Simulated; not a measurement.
The reference is ScF3 in the ReO3 type structure (space group Pm-3m, No. 221).

```
CELL_PARAMETERS angstrom
      4.02048     0.00000     0.00000
      0.00000     4.02048     0.00000
      0.00000     0.00000     4.02048
ATOMIC_POSITIONS crystal
  Sc 0.00000 0.00000 0.00000
  F  0.00000 0.00000 0.50000
  F  0.50000 0.00000 0.00000
  F  0.00000 0.50000 0.00000
```

Computed with PBEsol (PAW; 420 eV plane waves; no spin-orbit coupling).

For the base:

| Item | Result |
|---|---|
| Smallest direct gap | 6.79 eV |
| Band gap | 6.26 eV |
| Lattice parameter a | 402.0 pm |

It is then changed as follows: a hydrostatic pressure of 1.5 GPa.

Task: Predict the new smallest direct gap.

Result: The smallest direct gap rises by 0.08 eV (6.79 eV → 6.87 eV).

Task: What happens to the band gap?

Result: The band gap grows by 0.08 eV (6.26 eV → 6.34 eV).

Task: Predict the new lattice parameter a.

Result: The lattice parameter a drops by 2.0 pm to 400.0 pm.

Load acts through the strain it causes; cell and atoms are relaxed under it. No phonon test of stability was made. The base started in R32 and relaxed to Pm-3m at this level. The final runs are not spin-polarised.
